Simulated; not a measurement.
## SiC: C → N

The reference is SiC (space group P6_3mc, No. 186; a = 3.078 Å, c = 15.107 Å).

Now apply this change: every C is replaced by N; the structure is relaxed again.

Method: Kohn–Sham DFT with the r2SCAN functional, run with PAW and 500 eV plane waves, no spin-orbit coupling. Settings: 15×15×2 k-points, 0.05 eV Fermi–Dirac smearing, for the changed cell.

The volume per atom increases by 1.044 Å³ to 11.38 Å³ and the density decreases by 0.15 g/cm³ to 3.07 g/cm³. The lattice parameter a falls by 0.202 Å to 2.876 Å and the c/a ratio increases by 1.717 (4.907 → 6.624). The space group remains P6_3mc (No. 186) and the shortest interatomic distance falls by 0.184 Å to 1.700 Å. The band gap becomes zero (base: 2.39 eV) (an upper bound: an edge found on the path is not a true extremum; the base alone).

No phonon test of stability was made. As relaxed here, SiN is a hypothetical phase, not in the database extracts checked. The final runs are not spin-polarised. SiN changed shape or symmetry markedly on relaxing and may have left the parent's structure type.
